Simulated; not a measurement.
# Habitual settings against a tight run: a (001) slab of Si2Ni (cut from a parent of space group no. 225; 6 atoms in the cell)

Self-consistent single point.

```
NiSi2
1.0
    3.80870     0.00000     0.00000
   -3.80870     3.80870     0.00000
    0.00000     0.00000    14.03970
Ni Si
2 4
Cartesian
 -0.03198  -0.00067   9.08121
  1.94918   1.92945   6.29238
  1.93436  -0.02467   7.72863
  0.01400   1.90755   7.69743
 -0.01297   1.84624   4.93484
  1.86046   0.05513   5.03789
```

Method of the run: PBE, PAW files (plane waves).

Base settings: basis.ecutwfc = 420 eV; kpoints.mp_grid.grid = 8 6 1; hamiltonian.xc = pbe; hamiltonian.pseudopotentials = {kind: paw} (the program's default PAW files); scf.occupations.method = gaussian; scf.occupations.width = 0.05 eV.

Tight run (finer mesh or higher cutoff; not a proven limit): basis.ecutwfc: 420 eV → 590 eV; kpoints.mp_grid.grid: 8 6 1 → 11 9 1; scf.convergence.dr2_threshold: default (1e-07 eV) → 1e-09 eV. It gave Fermi level (on the code's own zero) 2.34 eV; pressure averaged over the cell with its vacuum -1.54 GPa; largest force (vector length) 1.678 eV/Å.

Quick runs, as changes from the base:
- A: the base itself
- B: basis.ecutwfc: 420 eV → 250 eV; kpoints.mp_grid.grid: 8 6 1 → 3 3 1; scf.occupations.width: 0.05 eV → 0.136 eV
- C: basis.ecutwfc: 420 eV → 335 eV; kpoints.mp_grid.grid: 8 6 1 → 2 2 1; hamiltonian.xc: pbe → lda; scf.occupations.method: gaussian → cold; scf.occupations.width: 0.05 eV → 0.136 eV [LDA (PW92)]
- D: basis.ecutwfc: 420 eV → 210 eV; kpoints.mp_grid.grid: 8 6 1 → 2 2 1; scf.occupations.method: gaussian → fermi_dirac; scf.occupations.width: 0.05 eV → 0.272 eV; scf.convergence.dr2_threshold: default (1e-07 eV) → 0.001 eV
- E: basis.ecutwfc: 420 eV → 250 eV; kpoints.mp_grid.grid: 8 6 1 → 6 6 1; hamiltonian.xc: pbe → lda; scf.occupations.method: gaussian → fermi_dirac; scf.occupations.width: 0.05 eV → 0.5 eV; scf.convergence.dr2_threshold: default (1e-07 eV) → 0.0001 eV [LDA (PW92)]
- F: kpoints.mp_grid.grid: 8 6 1 → 4 4 1

Energies are extrapolated to zero smearing width, which holds to low order in the width alone.

Dashes: energy of C, E, another energy zero.

† marks runs with another functional, U, potentials or spin treatment: their distance from the tight run is not a convergence error alone.

The count of work is k-points × plane waves × bands × iterations; it is no time. 

The starting cell comes from a database of computed structures (which also holds hypothetical and non-ambient phases and stackings), without a prior relaxation at this level. The slab is cut from that crystal, and its faces are unrelaxed. Its atoms were displaced at random. Spin polarisation is off. The two faces of this cut differ, and no dipole correction was used. In the base run, forces exceed 1 eV/Å.

```tsv
run	energy less tight (meV/atom)	largest miss in a force vector (eV/Å)	count of work / tight
A	5.0	0.047	0.27
B	995.3	0.399	0.027
C†	–	1.088	0.030
D	4211.4	0.762	0.011
E†	–	0.405	0.085
F	3.1	0.232	0.11
```

Among the runs at the tight run's level, the energy misses run from 3.1 to 4211.4 meV/atom.

Keys are those of the program.
